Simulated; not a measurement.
Surface energy of the (322) surface of fcc Ag in its 1x1 cell, outermost plane spacing 0.50 Å in the ideal cut, worked from total energies, which count from the potentials' own zero.

Computed with PBE (plane waves to 420 eV, PAW).

Set-up: 21 atoms, 10.1 Å thick at the start (thin: gaps and levels are the slab's own); mesh 13x3x1; 0.1 eV smearing; dipole correction on; all atoms relaxed; symmetry of the start imposed; no spin, no spin-orbit, no U.

```
quantity                                              value
------------------------------------------  ---------------
slab, Ag21                                  -159397.9976 eV
bulk cell, Ag, on the slab's in-plane mesh    -7590.5553 eV
area of one face                                  35.478 Å²
```

What surface energy follows, as the mean over the slab's two faces?

the slab holds N = 21 bulk cells, so E(slab) − N·E(bulk) = 3.664 eV. Divided by 2A = 70.96 Å² this is 51.6 meV/Å², and with 1 eV/Å² = 16.02 J/m², γ = 0.83 J/m².
